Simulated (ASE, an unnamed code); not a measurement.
One thermal frame of MgF2 (rutile type), cell Mg32F64, with the crystal as the starting point [in the CHGNet run: it stayed crystalline; mean temperature 294 K (target 300 K); density 3.00 g/cm³, volume +6 % from the start crystal's], 300 K, computed in the unnamed code (plane waves, PAW) at several levels on the same positions and k-sampling (Γ only); no spin polarisation or spin-orbit coupling.

Warnings of the HSE06 run: stress exchange threshold loose, stress scf threshold loose. 

The frame comes from MD with CHGNet (ASE). The base level is PBE (cutoff 420 eV), whose static pressure on this k-sampling is 0.4 GPa. On the run's last frame a denser k-mesh moved the forces by 0.001 eV/Å rms, the static pressure by -0.01 GPa and the free energy by 0 meV/atom, which is about how far such values are converged. That check is the base level's; hybrids converge more slowly with the size of the cell. Differences between levels on one k-sampling err less than the absolute values. Cutoffs of the other levels: 500 eV for r2SCAN, the files' default (420 eV for most) otherwise. Volume per atom 11.48 Å³.

```
level   static pressure less the base's (GPa)  rms force change from the base (eV/Å)  gap at the supercell's Γ (eV)                            cost
------  -------------------------------------  -------------------------------------  -----------------------------  ------------------------------
PBE                                         0                                      0                           6.43                          (base)
r2SCAN                                    ___                                   0.02                            ___    very roughly 80 core-seconds
HSE06                                     ___                                   0.04                           8.70   around 9 core-minutes (rough)
PBEsol                                    ___                                    ___                            ___  around 25 core-seconds (rough)
LDA                                       ___                                    ___                           6.11         roughly 23 core-seconds
```

Task: Fill in the missing entries.

Result: 
- r2SCAN, static pressure less the base's (GPa): -4.5
- r2SCAN, gap at the supercell's Γ (eV): 7.31
- HSE06, static pressure less the base's (GPa): -3.5
- PBEsol, static pressure less the base's (GPa): -3.2
- PBEsol, rms force change from the base (eV/Å): 0.03
- PBEsol, gap at the supercell's Γ (eV): 6.27
- LDA, static pressure less the base's (GPa): -8.1
- LDA, rms force change from the base (eV/Å): 0.07

The unnamed code is a quantum-chemistry and plane-wave program.
